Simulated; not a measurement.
Zinc-blende ZnO (metastable phase), treated with PBE-D4 (plane waves, PAW).

Settings: plane-wave cutoff 520 eV, 12×12×12 k mesh, Fermi–Dirac smearing 0.01 eV, scalar-relativistic PAW data made under PBE.

The direct gap at Γ against volume; x = 100 ln(V/12.007 Å³). One gap is withheld.

```json
[
 {"V (Å³/atom)": "11.286", "x": "-6.19", "gap (eV)": "0.761"},
 {"V (Å³/atom)": "11.526", "x": "-4.09", "gap (eV)": "0.733"},
 {"V (Å³/atom)": "11.766", "x": "-2.03", "gap (eV)": "0.705"},
 {"V (Å³/atom)": "12.007", "x": "0.00", "gap (eV)": "0.678"},
 {"V (Å³/atom)": "12.247", "x": "1.98", "gap (eV)": "0.651"},
 {"V (Å³/atom)": "12.487", "x": "3.92", "gap (eV)": "0.624"},
 {"V (Å³/atom)": "12.727", "x": "5.82", "gap (eV)": "?"}
]
```

Task: Fit a straight line to the rows shown, give the volume deformation potential and predict the withheld gap.

Result: Means of the 6 rows: x̄ = -1.068, ȳ = 0.6920 eV. Σ(x − x̄)(y − ȳ) = -0.9689 and Σ(x − x̄)² = 71.604, so the slope is -0.0135 eV per unit of x, and dE_g/d ln V = -1.4 eV. At x = 5.82: 0.6920 + (-0.0135) × (5.82 − (-1.068)) = 0.599 eV. The run gives 0.597 eV, 0.002 eV below the line.

Measured, for comparison: band gap 3.27 eV (temperature not stated, not corrected to a static lattice, thin film (phase not grown in bulk); the source names no primary; as tabulated in Aras and Kılıç (2014), arXiv:1312.4272). Computed (rounded) less measured: band gap -2.59 eV.

Note: each row is a single point at a set volume; the zinc-blende cell has no other free parameter.
